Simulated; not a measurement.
Starting geometry of a relaxation of a model of amorphous Si42C24N44 on silicon (001), as a relaxation without the moments of this run left it. It is a model cell: composition and starting density were chosen by hand.

```xyz
191
Lattice="11.6036 0.0000 0.0000 0.0000 11.6036 0.0000 0.0000 0.0000 23.7841" Properties=species:S:1:pos:R:3 pbc="T T T"
Si     2.1446     1.9112     0.4211
Si     1.7348     5.7506     0.3119
Si     1.8070     9.5660     0.1154
Si     6.4448     1.9642     0.1726
Si     6.8507     5.9941     0.2064
Si     6.4153     9.8018     0.0223
Si     9.6642     2.2479     0.4750
Si     9.2880     5.8556     0.4137
Si     9.5732     9.8550     0.5230
Si     2.1805    11.4825     1.5440
Si     2.0226     3.8492     1.7206
Si     2.1857     7.7418     1.5512
Si     6.1579     0.0316     1.5310
Si     6.0260     4.0104     1.3870
Si     6.1619     7.8801     1.4694
Si     9.8728     0.2215     1.6794
Si     9.6960     4.0819     1.8929
Si     9.7796     7.8281     1.6865
Si     0.2531     0.1020     2.9197
Si     0.1117     4.0151     3.0761
Si     0.2099     7.8548     2.8986
Si     4.1634    11.5733     2.8484
Si     4.0848     3.9583     2.8593
Si     4.1723     7.7810     2.8266
Si     7.9439     0.0323     3.0521
Si     7.7141     3.9426     3.0713
Si     7.8939     7.8228     3.0669
Si     0.1708     2.0125     4.2737
Si     0.1528     6.0019     4.3400
Si     0.1793     9.7769     4.2978
Si     4.0858     1.9546     4.1826
Si     4.0610     5.9054     4.2587
Si     4.1368     9.6837     4.2723
Si     7.7921     1.9825     4.3498
Si     7.8034     5.8929     4.3881
Si     7.8939     9.7254     4.4395
Si     2.1394     2.0544     5.5319
Si     2.1148     6.0049     5.6403
Si     2.1642     9.7892     5.6059
Si     5.8990     1.9227     5.7226
Si     5.9018     5.9646     5.7298
Si     5.9497     9.6818     5.8028
Si     9.8013     2.0490     5.5488
Si     9.7903     5.9668     5.6533
Si     9.8529     9.7537     5.7077
Si     2.1312     0.1557     6.9221
Si     2.1041     3.9907     6.8628
Si     2.1091     7.9271     7.0747
Si     5.8957     0.0047     7.1730
Si     5.9428     3.9584     6.9141
Si     5.9303     7.8009     7.2512
Si     9.7584     0.1655     6.9183
Si     9.9181     3.9699     6.8772
Si     9.7506     7.8368     7.0986
Si     0.1120     0.0749     8.1592
Si     0.2191     3.9073     8.2782
Si     0.1084     7.8449     8.3567
Si     3.9157     0.2057     8.4805
Si     4.0022     4.0617     8.2012
Si     3.9637     7.9446     8.5899
Si     7.9283     0.0166     8.4262
Si     7.9478     3.9633     8.1127
Si     7.8713     7.7589     8.6144
Si     0.1811     1.8980     9.5962
Si     0.2322     5.8512     9.6338
Si    11.1705     9.8473     9.5085
Si     4.0553     2.2803     9.7043
Si     3.9011     5.8492     9.6969
Si     3.4851     9.9566     9.8987
Si     7.8702     2.1136     9.4798
Si     7.9826     5.7221     9.6356
Si     7.2725     8.4856    10.9078
Si     2.0755     2.2620    10.9702
Si     2.0226     5.4102    11.1149
Si     1.3741     9.8861    11.0058
Si     6.0889     3.1582    10.6755
Si     5.9360     5.6346    10.7609
Si     3.6271    11.1396    12.0044
Si     9.7831     2.2515    10.8113
Si     9.9453     5.5666    10.9731
Si     8.7996    10.2002    10.1392
Si     9.0477     6.5837    15.8884
Si     6.1037     5.7685    13.1294
Si     2.4524     9.6829    19.7662
Si     5.3276     2.4996    17.4886
Si     5.9118     4.5676    16.4178
Si     1.7495     0.8525    20.9503
Si     5.1828     9.8261    15.9048
Si     5.3352     1.1217    20.9946
Si     2.3756     7.5340    18.1738
Si     4.2883     6.6427    15.2594
Si     8.2811     4.3304    15.7844
Si    11.5119     5.9544    14.8628
Si    10.7033     2.9340    14.8817
Si    11.4877     7.2821    17.7860
Si     2.0210     7.0892    12.7681
Si     1.4738    10.9341    15.5406
Si     0.1830     7.5567    20.4602
Si     6.7915     8.0246    15.3133
Si     0.0325     1.4235    17.2129
Si     6.6071     1.0591    12.1617
Si     7.1381     8.2565    19.3270
Si     8.2636     5.6309    17.8891
Si     0.3470     1.0636    22.9816
Si    11.3421    11.3944    19.2006
Si     4.0461     1.8468    13.3129
Si     0.0744     3.6086    12.7064
Si     8.8222     0.3211    11.7684
Si     8.3988     3.8337    13.0034
Si     5.4509     9.5697    21.5889
Si     1.4924     1.1059    13.8814
Si     3.0981     1.5465    16.3869
Si    11.3210     7.9457    12.7015
Si     0.1304     5.9374    22.2190
Si     6.0077     7.3364    17.4755
Si     3.7227     2.3404    22.5656
Si     2.7870     2.7702    19.3128
Si     8.4601     7.1669    12.8943
Si     6.7032     6.5000    21.6127
Si    10.9087    10.1156    16.4776
Si     9.8859     9.5497    19.1745
Si     7.7628    10.8818    20.5351
Si    10.2636     3.7285    21.8539
C      1.1044     2.0757    19.6994
C      5.3324     3.2712    13.1956
C      3.5191     1.7353    20.7685
C      6.2170     3.7985    20.7071
C      3.1234     5.0430    23.1159
C      6.6535     2.8628    12.5856
C      8.1980     6.6097    19.5604
C      9.7856     9.1606    21.7537
C      9.9568     3.8437    11.8474
C      2.9238     9.7337    22.4977
C      4.1688     7.5486    16.9647
C     10.6244     9.3169    22.9126
C      4.9023     0.9230    16.4709
C      2.6996     5.7197    18.9584
C      8.5046     2.7489    22.0028
C      3.5826     9.6818    21.3706
C      6.5396     2.4913    20.4211
C      4.1198     9.0152    17.2140
C      0.2816     8.7734    23.0071
C      8.5154     9.8134    21.9125
C      7.8418     2.0150    20.8664
C      9.9570    10.3280    13.3580
C      3.3402     7.6338    13.8874
C      3.4405     8.9301    13.6839
N     10.3321     8.6296    20.5681
N     10.8364     2.4507    22.9809
N      8.4318     7.7657    14.6418
N      3.1818     9.2374    18.1917
N      1.3681    11.0267    19.9265
N      5.0338     0.5188    12.6282
N      8.1097     2.3595    23.2478
N      2.5949     1.1490    12.3280
N      0.5917     7.6686    22.2331
N      0.0567     2.0704    13.5695
N      0.0894     1.5878    18.9939
N      8.1271     9.7552    19.2012
N      3.4973     2.5744    17.7570
N      3.7110     4.1551    22.5846
N      3.3184    10.1098    13.3491
N     10.6246     8.8535    17.7278
N      1.5529     3.7864    11.7646
N      6.2068     8.0848    20.8713
N      5.9358     4.9404    20.9279
N     10.6668     9.3518    13.3576
N      7.8330     5.4924    13.0647
N      9.2702    11.3434    13.3771
N      6.0176    11.0834    20.7875
N      1.6208     8.1694    19.7154
N     10.8650    11.4889    17.4897
N      0.6401     7.0458    13.8611
N     10.0466     6.8986    12.1804
N      1.5820     0.7867    16.6619
N     10.1568     5.3450    22.7455
N      2.9577     1.9049    14.6654
N      2.8370     4.6209    19.3519
N     10.9283     2.6840    16.4692
N      8.1216     9.9942    23.2608
N      8.4078     0.8697    20.6031
N     11.4921     4.4274    14.2559
N      6.4769     5.6663    17.7314
N      5.5303    11.4668    16.1421
N      8.9702     3.2353    14.5578
N      5.8379     6.9165    14.3811
N      5.2945     1.6362    22.6931
N      1.1664     8.3169    11.8085
N      5.0138     4.4804    13.5333
N      8.1511     6.0430    20.7050
N     10.8264     6.5445    16.2744
```

These are PBE, scalar-relativistic without spin-orbit coupling (plane waves to 420 eV, PAW) values and carry that method's errors. Sampling: the zone centre alone; Fermi-Dirac width 0.01 eV; collinear spin, started from moments on atoms (at the end a net moment of 0.0 μB, with unpaired spins of both signs, a broken-symmetry state; no other order was tried). One k-point is coarse where levels lie close to the Fermi energy, as here: forces can move by some tenths of an eV/Å on a denser mesh. The cell may change along c alone.

Cut-offs for bonds: Si-Si 2.60 Å, Si-C 2.19 Å, Si-N 2.08 Å, C-C 1.78 Å, C-N 1.62 Å, N-N 1.70 Å. Two cations that share two anions don't count as bonded, nor two that share one unless they lie closer than Si-Si 2.38 Å, Si-C 2.00 Å, C-C 1.63 Å.

**Question.** What does the relaxation do?

**Answer.** The energy falls by 0 meV/atom in 5 steps, and the largest force component goes from 0.14 to 0.027 eV/Å. The run converged. The volume changes by -0.1 %, to 3200.6 Å³ (the energy change holds a step of up to some meV/atom where a fresh plane-wave basis is taken at the new cell). Stress components of up to 0.8 GPa stay. Mean coordination at one set of cut-offs (Si-Si bonds included; crystal and film together): Si 3.87 to 3.87, C 2.92 to 2.92, N 2.77 to 2.77.
